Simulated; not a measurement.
## 2HA TaS2 (model structure): properties by level of theory

| level (code) | lattice parameter a (Å) | lattice parameter c (Å) |
|---|---|---|
| PBE | [?] | 13.981 |
| PBEsol | 3.294 | 12.082 |
| PBE-D3(BJ) | 3.301 | 11.737 |
| rVV10 | 3.362 | 12.141 |

Question: Fill in the missing entries.

Answer: 
- PBE, lattice parameter a (Å): 3.341

The program's density-functional and Hartree–Fock values are scalar-relativistic unless marked +SOC, with PAW data made under PBE.

A model structure was made by putting elements into a prototype or built by hand; it is no filed structure, need not be a known phase, and can be a saddle point held by its symmetry.
